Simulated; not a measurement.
Take BeBr2 (space group Ibam, No. 72; a = 5.873 Å, b = 10.800 Å, c = 5.515 Å; made of chains) as the base.

Modification: every lattice vector is shortened by 1.69 %, atoms relaxed at fixed cell.

Levels (PAW): PBEsol (420 eV, no spin-orbit coupling); r2SCAN (500 eV, scalar-relativistic without spin-orbit coupling); HSE06 (420 eV, no SOC).

At the geometry relaxed with PBEsol, these levels gave the following band gaps, in shuffled order: (a) 5.20 eV, (b) 6.06 eV, (c) 6.61 eV.

Task: Match each gap to its level.

Result: (a) PBEsol; (b) r2SCAN; (c) HSE06.

Single points use the geometry relaxed with PBEsol. HSE06 was sampled on its mesh, a few special points and the semilocal edge points, so its gap is an upper bound. The cells carry an imposed strain or load. Stability against distortions was not tested. No dispersion term is included in the PBEsol runs.
